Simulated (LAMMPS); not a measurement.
System: Al (fcc), a cell 117 Å long along the (110) normal (4800 atoms) with 56 % of it melted and the whole then held at 650 K and zero normal pressure.

All values are model results, not measurements: classical MD, pair style eam/alloy, file AlCu.eam.alloy (LAMMPS).

| Item | Value |
|---|---|
| interface speed (growth positive) | 61 ± 2 m/s |
| direction | the crystal grows |
| cost | very roughly 6 core-minutes |

Potential: file AlCu.eam.alloy of the LAMMPS distribution; its header cites Cai and Ye, Phys Rev B, 54, 8398-8410 (1996).

The ± values are statistical; the model's systematic error is not in them.

| t (ps) | crystalline share |
|---|---|
| 0.000 | 0.442 |
| 3.000 | 0.476 |
| 6.000 | 0.509 |
| 9.000 | 0.537 |
| 12.00 | 0.569 |
| 15.00 | 0.612 |
| 18.00 | 0.629 |
| 21.00 | 0.666 |
| 24.00 | 0.695 |
| 27.00 | 0.716 |
| 30.00 | 0.758 |
| 33.00 | 0.786 |
| 36.00 | 0.831 |
| 39.00 | 0.851 |
| 42.00 | 0.869 |
| 45.00 | 0.928 |
